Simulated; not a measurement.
## (Zr,W)N: WZrN₂

A 16-atom cell of (Zr,W)N started in the rock salt structure, site fractions Zr 0.500, W 0.500, short-range order -0.17 in the first shell of the mixed sites (0 is random, a negative value favours unlike neighbours), space group Imma at the end, an ordered arrangement that its symmetry holds.

The mixing enthalpy is taken against the end members in the rock salt type (which need not be the stable form of WN), relaxed in the same cell and mesh, with WN held in the symmetric form, which may not be a minimum.

Computed with PBE (plane waves to 420 eV, PAW). Scalar-relativistic, without spin–orbit coupling; with elements this heavy it can move edges by tenths of an eV. Its k-point mesh 5×5×5, Fermi–Dirac width 0.05 eV.

* **volume per atom**: 11.09 Å³
* **N–W bonds**: 2.213 Å on average, from 2.181 to 2.231 (24)
* **N–Zr bonds**: 2.247 Å on average, from 2.230 to 2.281 (24)
* **mixing enthalpy per site of the mixed sublattice**: -111 meV
* **departure of the mean lattice parameter from Vegard's line**: -0.3 %

```
CELL_PARAMETERS angstrom
     -0.01497     4.46017     4.45973
      4.46017    -0.01497     4.45973
      4.44520     4.44520     0.00000
ATOMIC_POSITIONS crystal
  W  0.00000 0.00000 0.00000
  Zr 0.00000 0.00000 0.50000
  W  0.00000 0.50000 0.00000
  Zr 0.00000 0.50000 0.50000
  Zr 0.50000 0.00000 0.00000
  W  0.50000 0.00000 0.50000
  W  0.50000 0.50000 0.00000
  Zr 0.50000 0.50000 0.50000
  N  0.25358 0.25358 0.24642
  N  0.24642 0.24642 0.75358
  N  0.25000 0.75000 0.24548
  N  0.25000 0.75000 0.76127
  N  0.75000 0.25000 0.23873
  N  0.75000 0.25000 0.75452
  N  0.75358 0.75358 0.24642
  N  0.74642 0.74642 0.75358
```
